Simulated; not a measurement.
**corundum: the defect F interstitial**

All values below come from PBE, PAW (plane waves to 420 eV). The supercell holds 120 host sites (2×2×1 repeats of the unit cell), with a 2×2×2 Γ-centred k-point sampling for the final energies. Site at the start: void with 3O nearest, no. 1. Charged cells carry a point-charge image correction with potential alignment at far atoms. Dielectric constants: PBE linear response of the host. Host gap at this level: 5.85 eV. Finite-size and sampling errors can reach tenths of an eV here. Levels are measured in PBE's own, too narrow, gap. Spin–orbit coupling is left out. Each state is the lowest found from its start.

In at least one state atoms left their starting sites on relaxation (a large move, or an atom on the emptied site), so the name describes the start.

The name describes the start; the neighbours show where the added atom ended.

```json
[
 {"charge": "+1", "moment (μB)": "not spin-polarised", "point group": "C1", "largest move off a lattice site (Å)": "1.72", "neighbours of the added atom at the end (Å)": "Al 1.82, Al 1.92, O 2.11", "image correction with alignment (eV)": "0.25"},
 {"charge": "0", "moment (μB)": "1.0", "point group": "C1", "largest move off a lattice site (Å)": "0.55", "neighbours of the added atom at the end (Å)": "Al 1.72, O 1.88, O 2.23, O 2.26, O 2.28, O 2.29", "image correction with alignment (eV)": "0.00"},
 {"charge": "−1", "moment (μB)": "not spin-polarised", "point group": "C3i", "largest move off a lattice site (Å)": "0.21", "neighbours of the added atom at the end (Å)": "Al 1.81, Al 1.81, O 2.21, O 2.21, O 2.21, O 2.21, O 2.21, O 2.21", "image correction with alignment (eV)": "0.07"}
]
```

Point groups are those of the whole cell at tolerances of 0.03 and 0.1 Å ("near" where only the looser one holds); none is given for unsettled states.

No other site or start that was run ended lower by more than 0.1 eV.

Transition levels above the valence-band maximum: ε(+1/0) = 2.06 eV; ε(0/−1) = 1.06 eV. On the lower envelope of the bound states, inside the gap: (+1/−1) at 1.56 eV; the others aren't thermodynamic.

Flagged in the runs: a doubtful potential alignment, a host whose relaxation on this sampling wasn't shown to rest.
